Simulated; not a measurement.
Variants of one calculation on a (101) slab of W (cut from a parent of space group no. 229; 6 atoms in the cell)

```xyz
6
Lattice="3.1053 0.0000 0.0000 0.0000 4.3916 0.0000 0.0000 0.0000 14.4835" Properties=species:S:1:pos:R:3 pbc="T T T"
W      0.0000     3.2937     5.0000
W      1.5527     1.0979     5.0000
W      0.0000     1.0979     7.2418
W      1.5527     3.2937     7.2418
W      0.0000     3.2937     9.4835
W      1.5527     1.0979     9.4835
```

Base run A: PBE, harder PAW files (source: dft), self-consistent single point.

Its settings: basis.ecutwfc = 760 eV; kpoints.mp_grid.grid = 9 6 1; hamiltonian.xc = pbe; hamiltonian.pseudopotentials = {kind: paw, source: dft}; scf.occupations.method = fermi_dirac; scf.occupations.width = 0.05 eV.

The starting cell comes from a database of computed structures (which also holds hypothetical and non-ambient phases and stackings), without a prior relaxation at this level. The slab is cut from that crystal, and its faces are unrelaxed. Its lattice was rescaled in the plane by a random factor within 2.5 % of one. Spin-orbit coupling is off. Spin polarisation is off.

ΔF is the free energy per atom less that of run A. A dash stands where there is no value to compare (another energy zero or no entropy term, no result, no spin, no clean gap, or a mesh too coarse for one). Absolute energies have different zeros for different potentials, functionals, Hubbard and dispersion terms and are not compared across them.

```csv
run,change,ΔF (meV/atom),largest force (eV/Å),k-points
A,base,0.00,0.001,20
B,magnetization.noncollinear: default → true; magnetization.spin_orbit: default → true [PBE with spin-orbit coupling],–,0.027,20
C,kpoints.mp_grid.grid: 9 6 1 → 6 4 1,-3.6,0.066,12
D,vacuum of 12 angstrom (first run: 10 Å); efield.axis: default → 3; efield.dipole_correction: default → true,0.06,0.002,20
E,kpoints.mp_grid.grid: 9 6 1 → 10 7 1; scf.occupations.width: 0.05 eV → 0.3 eV,-134.9,0.089,24
F,hamiltonian.xc: pbe → pbesol; hamiltonian.dispersion: default → d4 [PBEsol-D4],–,0.457,20
G,scf.mixing.preconditioner: default (the program chose LDOS) → local_kerker,0.00,0.001,20
H,scf.algorithm: default → direct_min,0.00,0.001,20
I,scf.mixing.algorithm: default (the program chose MSR1) → broyden; scf.mixing.ndim: default → 3,0.00,0.001,20
```

Run F against A: The largest force goes from 0.001 to 0.457 eV/Å.

Run B against A: The largest force goes from 0.001 to 0.027 eV/Å.

Run C against A: The free energy drops by 3.6 meV/atom and the largest force goes from 0.001 to 0.066 eV/Å.

Keys are those of the program.
